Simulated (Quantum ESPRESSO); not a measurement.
# Parameter sweep on FeO (Fm-3m, 4 atoms in the cell)

```
FeO
1.0
    4.42656     2.21328     2.21328
    2.21328     4.42656     2.21328
    2.21328     2.21328     4.42656
Fe O
2 2
Direct
  0.00000   0.00000   0.00000
  0.50000   0.50000   0.50000
  0.25000   0.25000   0.25000
  0.75000   0.75000   0.75000
```
Moments meant for the start (each program seeds them in its own way; μB, in the order of the atoms Fe Fe O O): 4.0 -4.0 0.0 0.0.

Base run A: PBE+U, PSlibrary PAW (PBE) pseudopotentials run with Quantum ESPRESSO, self-consistent single point.

Its settings: ecutwfc = 55 Ry; ecutrho = 330 Ry; occupations = smearing; smearing = gaussian; degauss = 0.0036749 Ry; nspin = 2; K_POINTS = automatic 6 6 6 1 1 1; HUBBARD = ortho-atomic; U Fe1-3d 5.3; U Fe2-3d 5.3 eV; conv_thr = 1e-10 Ry; mixing_beta = 0.3.

The starting cell has typed, rounded lattice constants, without a prior relaxation at this level. Its lattice was rescaled by a random factor within 2.5 % of one. The magnetic order is the one reached from the typed start; others were not searched systematically. With U or open f shells several self-consistent states can exist. In the base run, with a pressure of about -6 GPa the cell is away from its equilibrium volume at this level. The base run ended without a gap, with fractionally filled minority-spin Fe 3d orbitals. Real FeO is an insulator, and PBE+U also has an insulating solution of lower energy, which has to be sought through the starting d occupations and was not sought here. The pressures and Hubbard energies below are therefore not those of the insulating ground state. For a gapless state this mesh is coarse (it stands for a supercell whose shortest vector is 19 Å).

A dash stands where there is no value to compare (another energy zero or no entropy term, no result, no spin, no clean gap, or a mesh too coarse for one). Absolute energies have different zeros for different potentials, functionals, Hubbard and dispersion terms and are not compared across them.

| run | change | pressure (GPa) | Hubbard energy (eV/atom) |
|---|---|---|---|
| A | base | -5.52 | 0.954 |
| B | HUBBARD: ortho-atomic; U Fe1-3d 5.3; U Fe2-3d 5.3 eV → default [PBE] | -13.55 | – |
| C | HUBBARD: ortho-atomic; U Fe1-3d 5.3; U Fe2-3d 5.3 eV → ortho-atomic; U Fe1-3d 1; U Fe2-3d 1 eV | -11.70 | 0.223 |
| D | HUBBARD: ortho-atomic; U Fe1-3d 5.3; U Fe2-3d 5.3 eV → ortho-atomic; U Fe1-3d 2; U Fe2-3d 2 eV | -10.05 | 0.416 |
| E | HUBBARD: ortho-atomic; U Fe1-3d 5.3; U Fe2-3d 5.3 eV → ortho-atomic; U Fe1-3d 3; U Fe2-3d 3 eV | -8.57 | 0.592 |
| F | HUBBARD: ortho-atomic; U Fe1-3d 5.3; U Fe2-3d 5.3 eV → ortho-atomic; U Fe1-3d 4; U Fe2-3d 4 eV | -7.19 | 0.756 |
| G | HUBBARD: ortho-atomic; U Fe1-3d 5.3; U Fe2-3d 5.3 eV → ortho-atomic; U Fe1-3d 5; U Fe2-3d 5 eV | -5.89 | 0.909 |
| H | HUBBARD: ortho-atomic; U Fe1-3d 5.3; U Fe2-3d 5.3 eV → ortho-atomic; U Fe1-3d 6; U Fe2-3d 6 eV | -4.66 | 1.054 |
| I | HUBBARD: ortho-atomic; U Fe1-3d 5.3; U Fe2-3d 5.3 eV → ortho-atomic; U Fe1-3d 7; U Fe2-3d 7 eV | -3.48 | 1.193 |
| J | HUBBARD: ortho-atomic; U Fe1-3d 5.3; U Fe2-3d 5.3 eV → ortho-atomic; U Fe1-3d 8; U Fe2-3d 8 eV | -2.35 | 1.325 |

Run D against A: The pressure goes from -5.52 to -10.05 GPa.

Run F against A: The pressure goes from -5.52 to -7.19 GPa.

Run H against A: The pressure goes from -5.52 to -4.66 GPa.
